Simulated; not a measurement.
Input:

```xyz
4
Lattice="1.5282 -2.7720 0.0000 1.5282 2.7720 0.0000 0.0000 0.0000 3.3945" Properties=species:S:1:pos:R:3 pbc="T T T"
B      1.5282     0.8596     2.0081
B      1.5282    -0.8596     1.3864
B      1.5282    -1.9125     3.0837
B      1.5282     1.9125     0.3108
```

No spin polarisation.

Calculations: DFT with PBEsol, PAW potentials and a 420 eV plane-wave cutoff, no SOC. Settings: 13×13×10 k-points, 0.05 eV Fermi–Dirac smearing.

### Question
Predict the band gap, pressure and space group.

### Answer
- Band gap: zero
- Pressure: -28.1 GPa
- Space group: Cmce (No. 64)

Relaxations can't break the symmetry they start with, and stability was not tested. The cell is hypothetical and was held stretched, hence the negative pressure (tension). Real boron at ambient pressure is built of B₁₂ icosahedra instead.
